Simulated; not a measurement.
# TlF (Pbcm, No. 57): band gap by level of theory

No measured value is used here.

```
level (code)                   value (eV)  cell (Å³/atom)
-----------------------------  ----------  --------------
LDA                         2.83           21.68
BLYP                        3.11           21.68
r²SCAN+rVV10                3.16           20.44
B3LYP (VWN-RPA form)           ?           21.68
```

Problem. Complete the blanks.

Solution. 
- B3LYP (VWN-RPA form), value (eV): 4.35

Computed values are for a static lattice. Levels without +SOC have no spin–orbit coupling; where heavier elements are present it shifts gaps, mostly down, and can invert bands.  r²SCAN+rVV10: the gap is read on the k mesh or supercell of the run alone and can be too large. Values are at the measured cell; r²SCAN+rVV10 at the level's own relaxed cell. Cutoffs and k meshes differ between the levels. The program's density-functional and Hartree–Fock values are scalar-relativistic unless marked +SOC, with PAW data made under PBE.
